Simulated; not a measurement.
## Antifluorite Li2S

The numbers are results of PBE0 (PAW), not measurements.

Run with plane-wave cutoff 500 eV, 6×6×6 k mesh, gaussian smearing 0.02 eV, scalar-relativistic PAW data made under PBE.

Cell: relaxed with r²SCAN: a = 5.6904 Å, b = 5.6904 Å, c = 5.6904 Å, α = 90.00°, β = 90.00°, γ = 90.00°.

```yaml
band_gap: 5.03 eV (on the SCF k mesh)
```

Note: cell and atoms aren't relaxed at this level (pressure -0.4 GPa).

The computed numbers hold no vibrational or temperature effects.

Computing time: about 50 core-seconds (a rough figure).

The program is a first-principles code.
